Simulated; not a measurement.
(GaP)6/(GaAs)6 zinc blende (001) superlattice on GaP +1.0%, space group P-4m2.

The geometry comes from a PBE relaxation.

```yaml
crystal:
  lattice:
    - [3.93283, 0.00000, 0.00000]
    - [0.00000, 3.93283, 0.00000]
    - [0.00000, 0.00000, 34.06270]
  atoms:
    - { symbol: Ga, position: [0.00000, 0.00000, 0.00054] }
    - { symbol: P, position: [0.50000, 0.00000, 0.04063] }
    - { symbol: Ga, position: [0.50000, 0.50000, 0.08075] }
    - { symbol: P, position: [0.00000, 0.50000, 0.12081] }
    - { symbol: Ga, position: [0.00000, 0.00000, 0.16088] }
    - { symbol: P, position: [0.50000, 0.00000, 0.20095] }
    - { symbol: Ga, position: [0.50000, 0.50000, 0.24101] }
    - { symbol: P, position: [0.00000, 0.50000, 0.28108] }
    - { symbol: Ga, position: [0.00000, 0.00000, 0.32115] }
    - { symbol: P, position: [0.50000, 0.00000, 0.36121] }
    - { symbol: Ga, position: [0.50000, 0.50000, 0.40128] }
    - { symbol: P, position: [0.00000, 0.50000, 0.44140] }
    - { symbol: Ga, position: [0.00000, 0.00000, 0.48149] }
    - { symbol: As, position: [0.50000, 0.00000, 0.52474] }
    - { symbol: Ga, position: [0.50000, 0.50000, 0.56793] }
    - { symbol: As, position: [0.00000, 0.50000, 0.61120] }
    - { symbol: Ga, position: [0.00000, 0.00000, 0.65447] }
    - { symbol: As, position: [0.50000, 0.00000, 0.69774] }
    - { symbol: Ga, position: [0.50000, 0.50000, 0.74101] }
    - { symbol: As, position: [0.00000, 0.50000, 0.78429] }
    - { symbol: Ga, position: [0.00000, 0.00000, 0.82756] }
    - { symbol: As, position: [0.50000, 0.00000, 0.87083] }
    - { symbol: Ga, position: [0.50000, 0.50000, 0.91410] }
    - { symbol: As, position: [0.00000, 0.50000, 0.95729] }
```

The numbers are results of PBE with spin-orbit coupling (plane waves to 420 eV, PAW), not measurements. PBE gaps are too small against experiment. Its k-point mesh 8×8×1, Fermi–Dirac width 0.01 eV.

### Question
List the levels next to the gap at Γ of this cell's own (folded) zone, from the top of the valence band (the table ends after a fixed count of bands, which can cut a degenerate set).

### Answer
```
band  E − E_v (eV)
----  ------------
v8          -0.426
v7          -0.426
v6          -0.388
v5          -0.388
v4          -0.141
v3          -0.141
v2           0.000
v1           0.000
c1           0.629
c2           0.629
c3           1.149
c4           1.149
c5           1.166
c6           1.166
c7           1.362
c8           1.362
```
